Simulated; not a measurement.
(BaTiO3)6/(BaHfO3)4 cubic perovskite (001) superlattice on BaHfO3 (BaTiO3 held in this type, which need not be the stable form; untilted and non-polar, as the cell's symmetry holds it, where a distortion can lie lower), space group P4/mmm.

```
CELL_PARAMETERS angstrom
      4.20634     0.00000     0.00000
      0.00000     4.20634     0.00000
      0.00000     0.00000    40.24078
ATOMIC_POSITIONS crystal
  Ba 0.00000 0.00000 0.00102
  O  0.50000 0.50000 0.00078
  Ti 0.50000 0.50000 0.04864
  O  0.50000 0.00000 0.04868
  O  0.00000 0.50000 0.04868
  Ba 0.00000 0.00000 0.09765
  O  0.50000 0.50000 0.09744
  Ti 0.50000 0.50000 0.14587
  O  0.50000 0.00000 0.14591
  O  0.00000 0.50000 0.14591
  Ba 0.00000 0.00000 0.19446
  O  0.50000 0.50000 0.19441
  Ti 0.50000 0.50000 0.24291
  O  0.50000 0.00000 0.24291
  O  0.00000 0.50000 0.24291
  Ba 0.00000 0.00000 0.29141
  O  0.50000 0.50000 0.29141
  Ti 0.50000 0.50000 0.33991
  O  0.50000 0.00000 0.33990
  O  0.00000 0.50000 0.33990
  Ba 0.00000 0.00000 0.38835
  O  0.50000 0.50000 0.38840
  Ti 0.50000 0.50000 0.43695
  O  0.50000 0.00000 0.43691
  O  0.00000 0.50000 0.43691
  Ba 0.00000 0.00000 0.48517
  O  0.50000 0.50000 0.48538
  Ti 0.50000 0.50000 0.53418
  O  0.50000 0.00000 0.53413
  O  0.00000 0.50000 0.53413
  Ba 0.00000 0.00000 0.58180
  O  0.50000 0.50000 0.58204
  Hf 0.50000 0.50000 0.63491
  O  0.50000 0.00000 0.63489
  O  0.00000 0.50000 0.63489
  Ba 0.00000 0.00000 0.68672
  O  0.50000 0.50000 0.68687
  Hf 0.50000 0.50000 0.73918
  O  0.50000 0.00000 0.73916
  O  0.00000 0.50000 0.73916
  Ba 0.00000 0.00000 0.79141
  O  0.50000 0.50000 0.79141
  Hf 0.50000 0.50000 0.84363
  O  0.50000 0.00000 0.84365
  O  0.00000 0.50000 0.84365
  Ba 0.00000 0.00000 0.89610
  O  0.50000 0.50000 0.89594
  Hf 0.50000 0.50000 0.94791
  O  0.50000 0.00000 0.94792
  O  0.00000 0.50000 0.94792
```

These are PBE (plane waves to 420 eV, PAW) values and carry that method's errors. Scalar-relativistic, without spin–orbit coupling; the runs are not spin-polarised; PBE gaps are too small against experiment. Its k-point mesh 6×6×1, Fermi–Dirac width 0.01 eV.

Question: List the levels next to the gap at Γ of this cell's own (folded) zone, from the top of the valence band (the table ends after a fixed count of bands, which can cut a degenerate set).

Answer: 
| band | E − E_v (eV) |
|---|---|
| v4 | -0.331 |
| v3 | -0.232 |
| v2 | -0.232 |
| v1 | -0.215 |
| c1 | 1.562 |
| c2 | 1.569 |
| c3 | 1.602 |
| c4 | 1.640 |
